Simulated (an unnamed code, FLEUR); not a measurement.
A FLEUR input for a self-consistent single point of WO₂F (C2/c, 8 atoms in the cell) (DFT, PBEsol, all-electron FLAPW (FLEUR), scalar-relativistic valence):

Input of the input generator:

```
WO2F FLAPW
&input film=f /
9.1454713096 -5.0593354076 0.0000000000
9.1454713096 5.0593354076 0.0000000000
-5.6095480660 -0.0000000000 8.4385436636
1.0
1.0 1.0 1.0

8
74 0.5000000000 0.0000000000 0.0000000000
74 0.0000000000 0.5000000000 0.5000000000
8 0.2474900000 0.2395100000 0.7395300000
8 0.7525100000 0.7604900000 0.2604700000
8 0.7604900000 0.7525100000 0.7604700000
8 0.2395100000 0.2474900000 0.2395300000
9 0.2679300000 0.7320700000 0.7500000000
9 0.7320700000 0.2679300000 0.2500000000

&comp jspins=1 /
&exco xctyp='PBEs' /
&kpt div1=4 div2=4 div3=4 gamma=t /
&end /
```

```xml
<?xml version="1.0" encoding="UTF-8" standalone="no"?>
<fleurInput fleurInputVersion="0.39">
   <comment>
      WO2F FLAPW                                                                                          
   </comment>
   <calculationSetup>
      <cutoffs Kmax="4.7" Gmax="18.8" GmaxXC="18.8" numbands="0"/>
      <scfLoop itmax="60" minDistance="0.00001" maxIterBroyd="15" imix="Anderson" alpha="0.05" precondParam="0.0" spinf="2.0"/>
      <coreElectrons ctail="T" frcor="F" kcrel="0" coretail_lmax="0"/>
      <xcFunctional name="PBEs" relativisticCorrections="F"/>
      <magnetism jspins="1"/>
      <soc l_soc="F" theta="0.0" phi="0.0" spav="F"/>
      <expertModes spex="0" secvar="F"/>
      <geometryOptimization l_f="T" forcealpha="1.0" forcemix="BFGS" epsdisp="0.00001" epsforce="0.00001"/>
      <ldaU l_linMix="F" mixParam="0.05" spinf="1.0"/>
   </calculationSetup>
   <cell>
      <bzIntegration valenceElectrons="66.0" mode="gauss" fermiSmearingEnergy="0.00499791">
         <kPointListSelection listName="default-1"/>
         <!-- k-points included here -->
         <xi:include xmlns:xi="http://www.w3.org/2001/XInclude" href="kpts.xml"> </xi:include>
      </bzIntegration>
      <!-- symmetry operations included here -->
      <xi:include xmlns:xi="http://www.w3.org/2001/XInclude" href="sym.xml"> </xi:include>
      <bulkLattice scale="1.0">
         <bravaisMatrix>
            <row-1>    9.1454713095999995    -5.0593354075999999     0.0000000000000000</row-1>
            <row-2>    9.1454713095999995     5.0593354075999999     0.0000000000000000</row-2>
            <row-3>   -5.6095480660000003     0.0000000000000000     8.4385436636000009</row-3>
         </bravaisMatrix>
      </bulkLattice>
   </cell>
   <atomSpecies>
      <species name="Tungsten (W)" element="W" atomicNumber="74">
         <mtSphere radius="2.14" gridPoints="737" logIncrement="0.018"/>
         <atomicCutoffs lmax="8" lnonsphr="6"/>
         <electronConfig flipSpins="F">
            <coreConfig>(1s1/2) (2s1/2) (2p1/2) (2p3/2) (3s1/2) (3p1/2) (3p3/2) (4s1/2) (3d3/2) (3d5/2) (4p1/2) (4p3/2) (4d3/2) (4d5/2) (4f5/2) (4f7/2)</coreConfig>
            <valenceConfig>(5s1/2) (5p1/2) (5p3/2) (6s1/2) (5d3/2) (5d5/2)</valenceConfig>
            <stateOccupation state="(5d3/2)" spinUp="0.8" spinDown="0.8"/>
            <stateOccupation state="(5d5/2)" spinUp="1.2" spinDown="1.2"/>
         </electronConfig>
         <energyParameters s="6" p="6" d="5" f="5"/>
         <lo type="SCLO" l="0" n="5" eDeriv="0"/>
         <lo type="SCLO" l="1" n="5" eDeriv="0"/>
      </species>
      <species name="Oxygen (O)" element="O" atomicNumber="8">
         <mtSphere radius="1.20" gridPoints="417" logIncrement="0.025"/>
         <atomicCutoffs lmax="6" lnonsphr="4"/>
         <electronConfig flipSpins="F">
            <coreConfig>(1s1/2)</coreConfig>
            <valenceConfig>(2s1/2) (2p1/2) (2p3/2)</valenceConfig>
            <stateOccupation state="(2p1/2)" spinUp="0.6666666666667" spinDown="0.6666666666667"/>
            <stateOccupation state="(2p3/2)" spinUp="1.3333333333333" spinDown="1.3333333333333"/>
         </electronConfig>
         <energyParameters s="2" p="2" d="3" f="4"/>
      </species>
      <species name="Fluorine (F)" element="F" atomicNumber="9">
         <mtSphere radius="1.43" gridPoints="493" logIncrement="0.022"/>
         <atomicCutoffs lmax="6" lnonsphr="4"/>
         <electronConfig flipSpins="F">
            <coreConfig>(1s1/2)</coreConfig>
            <valenceConfig>(2s1/2) (2p1/2) (2p3/2)</valenceConfig>
            <stateOccupation state="(2p1/2)" spinUp="0.8333333333333" spinDown="0.8333333333333"/>
            <stateOccupation state="(2p3/2)" spinUp="1.6666666666667" spinDown="1.6666666666667"/>
         </electronConfig>
         <energyParameters s="2" p="2" d="3" f="4"/>
      </species>
   </atomSpecies>
   <atomGroups>
      <atomGroup species="Tungsten (W)">
         <relPos label="                   1">1.000/2.000 .0000000000 .0000000000</relPos>
         <relPos label="                   2">.0000000000 1.000/2.000 1.000/2.000</relPos>
         <force calculate="T" relaxXYZ="TTT"/>
      </atomGroup>
      <atomGroup species="Oxygen (O)">
         <relPos label="                   3">.2474900000 .2395100000 -.2604700000</relPos>
         <relPos label="                   4">-.2474900000 -.2395100000 .2604700000</relPos>
         <relPos label="                   5">-.2395100000 -.2474900000 -.2395300000</relPos>
         <relPos label="                   6">.2395100000 .2474900000 .2395300000</relPos>
         <force calculate="T" relaxXYZ="TTT"/>
      </atomGroup>
      <atomGroup species="Fluorine (F)">
         <relPos label="                   7">.2679300000 -.2679300000 -1.000/4.000</relPos>
         <relPos label="                   8">-.2679300000 .2679300000 1.000/4.000</relPos>
         <force calculate="T" relaxXYZ="TTT"/>
      </atomGroup>
   </atomGroups>
   <output dos="F" band="F" slice="F">
      <checks vchk="F" cdinf="F"/>
      <bandDOS minEnergy="-.5*Htr" maxEnergy="0.5*Htr" sigma="0.015" storeEVData="T"/>
      <vacuumDOS vacdos="F" integ="F" star="F" nstars="0" locx1="0.0" locy1="0.0" locx2="0.0" locy2="0.0" nstm="0" tworkf="0.0"/>
      <unfoldingBand unfoldBand="F" supercellX="1" supercellY="1" supercellZ="1"/>
      <plotting iplot="0" polar="F">
         <plot TwoD="T" vec1="  1.0  0.0  0.0" vec2="  0.0  1.0  0.0" vec3="  0.0  0.0  1.0" zero="  0.0  0.0  0.0" file="plot"/>
      </plotting>
      <chargeDensitySlicing numkpt="0" minEigenval="0.0" maxEigenval="0.0" nnne="0" pallst="F"/>
      <specialOutput eonly="F"/>
      <magneticCircularDichroism mcd="F" energyLo="-10.0" energyUp="0.0"/>
   </output>
  <!-- We include the file relax.xml here to enable relaxations (see documentation) -->
  <xi:include xmlns:xi="http://www.w3.org/2001/XInclude" href="relax.xml"> <xi:fallback/> </xi:include>
</fleurInput>
```

Problem. Translate this input to the unnamed code.

Solution. One input that does it (others would too):

Unnamed-code input:
```yaml
crystal:
  lattice:
    - [4.83957500, -2.67728500, 0.00000000]
    - [4.83957500, 2.67728500, 0.00000000]
    - [-2.96844500, 0.00000000, 4.46548500]
  atoms:
    - { symbol: W, position_ang: [2.41978750, -1.33864250, 0.00000000] }
    - { symbol: W, position_ang: [0.93556500, 1.33864250, 2.23274250] }
    - { symbol: O, position_ang: [0.16161889, -0.02136473, 3.30236012] }
    - { symbol: O, position_ang: [6.54908611, 0.02136473, 1.16312488] }
    - { symbol: O, position_ang: [5.06486361, -0.02136473, 3.39586738] }
    - { symbol: O, position_ang: [1.64584139, 0.02136473, 1.06961762] }
    - { symbol: F, position_ang: [2.61324125, 1.24263506, 3.34911375] }
    - { symbol: F, position_ang: [4.09746375, -1.24263506, 1.11637125] }
kpoints:
  mp_grid: { grid: [4, 4, 4] }
hamiltonian:
  xc: pbesol
  pseudopotentials: { paw: { folder: ./paw }, kind: paw }
scf:
  occupations: { method: gaussian, width: 0.136 }
output:
  forces: true
  eigenvalues: true
  stress: true
```

Basis, cutoffs, solver keys and any potentials are the target program's own. This input uses DFT, PBEsol, plane waves, PAW files made with PBE.

The starting cell comes from a database of computed structures (which also holds hypothetical and non-ambient phases and stackings), without a prior relaxation at this level.
